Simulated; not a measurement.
Surface: Si(111) 1x1 surface, 6 top atoms, 3 bilayers, bottom bilayer H-capped and fixed, every top atom capped by H; cell 11.5 x 6.6 Å; one H replaced by OH; about 7 Å thick over the host's atoms, 18 atoms held. These are PBE-D3(BJ) (plane waves to 420 eV, PAW) values and carry that method's errors. Sampling: 1x2x1 k points. The slab states were run without spin polarisation. A thicker slab, a larger cell or a denser mesh can move such energies by a tenth of an eV or more. All energies are electronic energies at 0 K, without vibrations. Each state was relaxed from one prepared geometry.

End state of this step: TMA exchanges a ligand with a surface O-H group and alkane forms. Atoms near the product:

```csv
atom,x (Å),y (Å),z (Å)
H(30),3.856,6.664,11.001
H(45),7.647,6.662,10.998
O(47),5.750,3.332,11.168
H(48),5.781,5.377,12.786
Al(a0),5.767,9.366,12.775
C(a1),7.525,8.982,13.537
H(a2),8.205,9.838,13.406
H(a3),7.488,8.733,14.607
H(a4),7.989,8.133,13.011
C(a5),4.017,9.005,13.569
H(a6),4.059,8.809,14.650
H(a7),3.332,9.848,13.400
H(a8),3.553,8.129,13.089
C(a9),5.890,5.588,13.858
H(a10),5.655,4.707,14.471
H(a11),6.919,5.901,14.061
H(a12),5.189,6.383,14.131
```

### Question
What energy does it take to move CH4 into the gas, one a cell, with the surface relaxed behind it, and what are its closest contacts before it leaves?

### Answer
0.24 eV. Its closest contacts to the rest of the cell: H(48)...O(47) 2.61 Å, H(a12)...H(a8) 2.61 Å, H(a10)...Al(a0) 2.61 Å.

Here TMA is trimethylaluminium monomer, Al(CH3)3.
